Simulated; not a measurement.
Functionals compared on Cl on the 1x1 (10-10) surface of wurtzite ZnO (cut with top plane O + Zn), one in a 2x1 cell, started at the site 'top O', in the program (plane waves, PAW). The structure was relaxed with PBE; the other rows are single points on it, each with its references at the same level. Cutoff 420 eV (500 eV for r2SCAN). The points keep PBE's geometry, so the relaxation of a polaron and the settling of charge on one site are left out.

Host crystal: wurtzite ZnO, with a band gap (PBE, scalar-relativistic without spin-orbit coupling).

Set-up: 33 atoms, 9.4 Å thick at the start under the adsorbate (thin: gaps and levels are the slab's own); mesh 3x4x1; 0.01 eV smearing; dipole correction on; 16 atoms held, the rest relaxed; held to the start's symmetry, so lower structures may exist; spin-polarised, ending with about 0.8 μB a cell, a value that depends on the mesh; orders that need a larger cell were not tried, no spin-orbit, no U, no dispersion correction. The slab shows no gap over 0.04 eV on its mesh. It is one chosen start, not shown to be the lowest state of the adsorbate. These notes are the PBE run's. RPBE: The program's check for a lower electronic state was not made. r2SCAN: The program's check for a lower electronic state was not made. Adsorption energies are against ½ Cl2(g). A negative adsorption energy means that the adsorbate is more stable on the surface than in its reference.

| functional | adsorption energy (eV) |
|---|---|
| PBE | -0.25 |
| RPBE | -0.18 |
| r2SCAN | ? |

Task: What belongs in the gaps?

Result: 
- r2SCAN, adsorption energy (eV): -0.39

The program is a code for electronic structure.
